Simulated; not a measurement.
An input (PBEsol/PAW, spin-orbit coupling left out):

Input:
```yaml
crystal:
  lattice:
    - [4.2588143828, 0, 0]
    - [2.1294071914, 3.6882414455, 0]
    - [2.1294071914, -1.2294138152, 3.5337218001]
  atoms:
    - { symbol: Sn, position: [0, 0.5, 0.5] }
    - { symbol: Sb, position: [0, 0, 0] }
basis: { ecutwfc: 420, ecutrho_ratio: 4, xc_grid: 2, fft_grid_basis: typed }
kpoints: { mp_grid: { grid: [16, 16, 16] } }
hamiltonian:
  xc: pbesol
  dispersion: none
  pseudopotentials: { kind: paw }
scf: { occupations: { method: fermi_dirac, width: 0.1 } }
relax: { f_tol: 0.005, max_steps: 50, cell: { stress_tol: 0.01, fix: [a, b, gamma] } }
output: { forces: true, stress: true }
checkpoint: { write: state.ck, write_every: 1000 }
```

Question: Which symmetry and how many k-points will the program report, and about how many plane waves at Γ?

Answer: Space group R-3m (ITA 166) with 12 operations, k-points 417 of 4096, and 1067 plane waves at Γ.

Question: And the final pressure?

Answer: 0.52 GPa (compression positive).

The cells carry an imposed strain or load. Whether these cells are dynamically stable was not tested. The final runs are not spin-polarised. The cell was made from SnSb in the rock salt structure (space group Fm-3m, No. 225) by this change: biaxial strain −1.07 %, plane normal [111], relaxed out of plane.
